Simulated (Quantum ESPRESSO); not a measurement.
**Sensitivity of a calculation on TeHO3 (P1, 40 atoms in the cell) to its settings**

```xyz
40
Lattice="12.0792 0.0000 0.0000 0.0000 8.0353 0.0000 0.0000 0.0000 4.7493" Properties=species:S:1:pos:R:3 pbc="T T T"
Te     4.7109     4.2980     0.0042
Te     7.3547     3.7180     2.3351
Te     1.3443     0.2570     2.3766
Te    10.7805     7.7799     0.0372
Te     0.7218     5.1643     0.6741
Te    11.3825     2.8982     3.0378
Te     5.3246     1.1125     3.0386
Te     6.7677     6.8737     0.6263
H      3.0273     3.1010     1.3406
H      9.0469     4.9184     3.7039
H      3.0218     7.0841     3.6903
H      9.0825     0.9057     1.3524
H      3.3686     4.8974     2.8048
H      8.6779     3.1106     0.4517
H      2.6748     0.9087     0.4091
H      9.4202     7.1318     2.8415
O      3.2646     4.0879     1.2490
O      8.8327     4.0147     3.6530
O      2.7808     0.0278     3.6054
O      9.2450     8.0182     1.2672
O      0.5561     4.3601     2.3617
O     11.4848     3.6527     4.7008
O      5.4534     0.3481     4.7411
O      6.6297     7.6640     2.3214
O      7.7854     5.3066     1.4704
O      4.2672     2.7273     3.9253
O     10.3317     1.2870     3.9033
O      1.7442     6.7176     1.4935
O      6.2305     4.7778     3.6357
O      5.8916     3.2719     1.2248
O     11.8841     0.7721     1.2370
O      0.1765     7.3442     3.6142
O      5.1121     5.9130     0.9548
O      6.9702     2.1308     3.3362
O      0.9349     1.9071     3.3480
O     11.1598     6.1637     0.9755
O      3.5552     5.3494     3.6749
O      8.5310     2.6724     1.2910
O      2.5020     1.3136     1.3048
O      9.5534     6.7193     3.7016
```

Base run A: PBEsol, GBRV 1.5 ultrasoft (PBESOL) pseudopotentials in Quantum ESPRESSO, self-consistent single point.

Its settings: ecutwfc = 40 Ry; ecutrho = 200 Ry; occupations = smearing; smearing = gauss; degauss = 0.000734986 Ry; potentials = {Te: te_pbesol_v1.uspp.F.UPF, H: h_pbesol_v1.4.uspp.F.UPF, O: o_pbesol_v1.2.uspp.F.UPF}; K_POINTS = automatic 2 2 3 0 0 0; conv_thr = 1e-11 Ry; mixing_beta = 0.7.

The starting cell comes from a database of computed structures (which also holds hypothetical and non-ambient phases and stackings), without a prior relaxation at this level. Its atoms were displaced at random from the sites of space group no. 33. Spin-orbit coupling is off. The base run's pressure of about 16 GPa is that of the displaced atoms in a fixed cell, so it doesn't show by itself how far the undisplaced crystal is from its equilibrium volume. In the base run, forces exceed 1 eV/Å.

ΔF is the free energy per atom less that of run A. 

```csv
run,change,ΔF (meV/atom),pressure (GPa),largest force (eV/Å),gap on the mesh (eV),k-points
A,base,0.00,15.81,4.480,2.533,8
B,conv_thr: 1e-11 Ry → 7.3e-08 Ry,0.00,15.81,4.480,2.533,8
C,K_POINTS: automatic 2 2 3 0 0 0 → automatic 1 1 2 1 1 1,0.05,15.87,4.505,2.933,1
D,lattice scaled by 0.985; ecutwfc: 40 Ry → 24 Ry; ecutrho: 200 Ry → 120 Ry,669.3,-15.47,5.761,2.787,8
E,nosym: default → true,0.00,15.81,4.480,2.533,8
F,mixing_ndim: default → 4,0.00,15.81,4.480,2.533,8
```

Run D against A: The free energy goes up by 669 meV/atom, the pressure goes from 15.81 to -15.47 GPa, the largest force goes from 4.480 to 5.761 eV/Å and the gap on the mesh goes from 2.533 to 2.787 eV. Compression alone would raise the pressure. Its fall to a negative value is an artefact of the 24 Ry cutoff, which is too low for these potentials (Pulay stress), and the rise in energy is also mostly due to the incomplete basis.

Run C against A: The free energy stays essentially unchanged (within 1 meV/atom), the pressure moves little (15.81 to 15.87 GPa), the largest force goes from 4.480 to 4.505 eV/Å and the gap on the mesh goes from 2.533 to 2.933 eV.

Run B against A: The free energy stays essentially unchanged (within 1 meV/atom), the pressure stays at 15.81 GPa, the largest force stays at 4.480 eV/Å and the gap on the mesh stays at 2.533 eV.
